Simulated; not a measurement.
A 47-atom cell of Ru vacancy + Nb on the Ru site in hcp Ru, charge 0, off equilibrium (a step of a relaxation). Calculation: PBE, PAW (plane waves to 420 eV). 4×4×4 shifted k-points, no spin polarisation. The relaxation began from host sites. No random moves were made, so the site's symmetry is held.

```
47
Lattice="8.164 0.000 0.000 0.000 9.427 0.000 0.000 0.000 8.586" Properties=species:S:1:pos:R:3 pbc="T T T"
Ru     0.000     3.143     3.220
Ru     1.361     0.786     3.220
Nb     1.361     3.928     1.073
Ru     0.000     1.571     5.366
Ru     0.000     3.143     7.513
Ru     1.361     0.786     7.513
Ru     1.361     3.928     5.366
Ru     0.000     6.284     1.073
Ru     0.000     7.856     3.220
Ru     1.361     5.500     3.220
Ru     1.361     8.641     1.073
Ru     0.000     6.284     5.366
Ru     0.000     7.856     7.513
Ru     1.361     5.500     7.513
Ru     1.361     8.641     5.366
Ru     2.721     1.571     1.073
Ru     2.721     3.143     3.220
Ru     4.082     0.786     3.220
Ru     4.082     3.928     1.073
Ru     2.721     1.571     5.366
Ru     2.721     3.143     7.513
Ru     4.082     0.786     7.513
Ru     4.082     3.928     5.366
Ru     2.721     6.284     1.073
Ru     2.721     7.856     3.220
Ru     4.082     5.500     3.220
Ru     4.082     8.641     1.073
Ru     2.721     6.284     5.366
Ru     2.721     7.856     7.513
Ru     4.082     5.500     7.513
Ru     4.082     8.641     5.366
Ru     5.443     1.571     1.073
Ru     5.443     3.143     3.220
Ru     6.803     0.786     3.220
Ru     6.803     3.928     1.073
Ru     5.443     1.571     5.366
Ru     5.443     3.143     7.513
Ru     6.803     0.786     7.513
Ru     6.803     3.928     5.366
Ru     5.443     6.284     1.073
Ru     5.443     7.856     3.220
Ru     6.803     5.500     3.220
Ru     6.803     8.641     1.073
Ru     5.443     6.284     5.366
Ru     5.443     7.856     7.513
Ru     6.803     5.500     7.513
Ru     6.803     8.641     5.366
```

### Question
Which atoms (counted from 1) feel the largest forces, and how much energy is released by the end of this relaxation?

### Answer

```csv
atom,Fx,Fy,Fz,size (eV/Å)
Ru16,0.61,-0.64,0.00,0.88
Ru1,-0.36,-0.55,0.50,0.82
Ru5,-0.36,-0.55,-0.50,0.82
Nb3,-0.58,-0.56,0.00,0.81
Ru21,0.07,-0.22,-0.60,0.64
Ru17,0.07,-0.22,0.60,0.64
```
Relaxation lowers the energy by 0.25 eV.
